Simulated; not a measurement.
Competing hops of interstitial H in wurtzite AlN, charge state -1

Defect: interstitial H in wurtzite AlN, charge state -1. These are PBE, PAW (plane waves to 420 eV) values and carry that method's errors.

Cell of 72 host sites held at the relaxed PBE lattice; the Γ point alone; Fermi-Dirac width 0.01 eV, spin-restricted; finite-size errors left in. No zero-point or tunnelling terms. The charge state is imposed; whether it is stable for some Fermi level was not computed. Sites that were not tried may lie lower.

Barriers: single points on a 2×2×2 k-point mesh shifted by half a step along c at the bands' geometries (they differ from the bands' own by up to 0.11 eV, and are uncertain by about as much).

```tsv
Route	Start site over the lowest site run (eV)	Hop (Å)	Forward barrier (eV)	Backward barrier (eV)	Neighbours at the start	Neighbours at the saddle	Saddle order	Forward, on the band's own sampling (eV)
a direct jump of one H atom	0.00	2.49	1.89	1.89	3 Al at 1.78; 6 N at 2.29 Å	3 Al at 1.84; 3 N at 2.02 Å	not checked, on a symmetry element	1.78
```

Paths come from nudged elastic bands with a climbing image.  A band can be held on a symmetry element, so unchecked saddle points there may be too high.

The whole set of runs took very roughly 0.23 core-hours.
